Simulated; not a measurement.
Unnamed-code run on YCo (Cm, 4 atoms in the cell): self-consistent single point.

Level of theory: PBEsol, default PAW files made with PBE (plane waves; the unnamed code).

```
YCo
1.0
    2.06129    -5.19952     0.00000
    2.06129     5.19952     0.00000
    0.00000     0.00000     3.83497
Y Co
2 2
Direct
  0.14278   0.85722   0.26304
  0.85722   0.14278   0.75000
  0.44679   0.55321   0.25000
  0.55321   0.44679   0.75000
```
Moments meant for the start (each program seeds them in its own way; μB, in the order of the atoms Y Y Co Co): 1.0 1.0 3.0 3.0.

Reference input (self-consistent single point, DFT, PBEsol, plane waves, default PAW files made with PBE): basis.ecutwfc = 420 eV; kpoints.mp_grid.grid = 5 5 5; hamiltonian.xc = pbesol; hamiltonian.pseudopotentials = {kind: paw} (the program's default PAW files); magnetization.spin_polarized = true; scf.occupations.method = gaussian; scf.occupations.width = 0.1 eV. This run's input differs from it in these lines:

Unnamed-code input:
```diff
@@ -14,3 +14,3 @@
   mp_grid:
-    grid: [5, 5, 5]
+    grid: [8, 8, 8]
 hamiltonian:
@@ -24,3 +24,3 @@
     method: gaussian
-    width: 0.1 eV
+    width: 0.3 eV
 output:
```

The program printed (abridged):

```
SCF iter   1: F=—  HF=-17776.230204 eV  |F-HF|=—  |Δ(HF+E_count)|=         —  Δρ=1.30e-1 (↑1.30e-1 ↓1.11e-1)  dr2=2.88e0  dr2_m=1.07e1  M=2.428 μB ∫|m|=2.612 μB  β_m=0.30  ethr=3.10e-3  ⟨swp⟩=5.3  Hψ=39809  notcnv=0
Mixer restart at iter 1: flushing history
all-band conjugate gradients solve this SCF's bands
preconditioner: auto → Kerker (q_TF=auto, 2.559 Å⁻¹)
spin=Collinear: Kerker preconditioning applied to the charge; magnetization (m = ρ↑ − ρ↓) channel mixes plain (no charge-response kernel on spin).
   [... lines left out ...]
SCF iter  14: F=—  HF=-17776.869990 eV  |F-HF|=—  |Δ(HF+E_count)|=   1.97e-8  Δρ=6.55e-6 (↑3.29e-6 ↓6.55e-6)  dr2=4.75e-8  dr2_m=2.52e-9  M=0.683 μB ∫|m|=1.463 μB  β_m=0.95  ethr=1.89e-11  ⟨swp⟩=2.5  Hψ=19854  notcnv=0  defer=505
SCF iter  15: F=-17776.869990 eV  HF=-17776.869990 eV  |F-HF|=4.15e-9  |Δ(HF+E_count)|=   2.30e-9  Δρ=1.53e-6 (↑1.36e-6 ↓1.53e-6)  dr2=4.75e-9  dr2_m=4.27e-11  M=0.682 μB ∫|m|=1.463 μB  ethr=1.89e-11  ⟨swp⟩=8.0  Hψ=41620  notcnv=0
SCF 1 converged in 15 iterations: F = -17776.869990 eV  dr2 = 4.75e-9
WARN: the starting moments were not kept: 2 of 4 ended reversed and 2 kept their direction, counting a site from 0.1 of the cell's largest site moment …
Magnetization: 0.6824 μB (28.3412 up, 27.6588 down)
   [... lines left out ...]
Absolute magnetization: 1.4631 μB (∫|ρ↑−ρ↓|, with the PAW one-centre terms)
Free energy (F): -17776.869990 eV
Fermi energy:    12.206077 eV
   [... lines left out ...]
  atom   4  Co     0.00000000     0.04400913     0.04573612
--- Stress (GPa, compression-positive) ---
       -4.470643       0.000000       0.000000
        0.000000      -4.391395      -0.001068
        0.000000      -0.001068      -3.031264
  P = ⅓ Tr σ = -3.9644 GPa (-39.644 kbar)
  The stress holds the Pulay correction. Without it, at fixed plane waves, as pw.x and ABINIT print it: P = -4.0146 GPa
```

The run converged in 15 iterations. Against the reference run the free energy falls by 21.4 meV/atom, the pressure stays near -3.96 GPa while the xx stress (positive for compression) goes from -4.80 to -4.47 GPa, the largest force goes from 0.159 to 0.171 eV/Å and the size of the net moment stays at 0.17 μB/atom.

The starting cell comes from a database of computed structures (which also holds hypothetical and non-ambient phases and stackings), without a prior relaxation at this level. Its lattice was rescaled by up to half a per cent. One atom was moved a little off its site on purpose. The moments shrank to a small part of their start, a low-spin state that need not be the lowest. The program warned that a starting moment was not kept. With a pressure of about -4 GPa the cell is away from its equilibrium volume at this level. The unnamed code's pressure includes its estimate of the finite-basis (Pulay) stress.

Cost on one core of a shared machine: roughly 3 min.
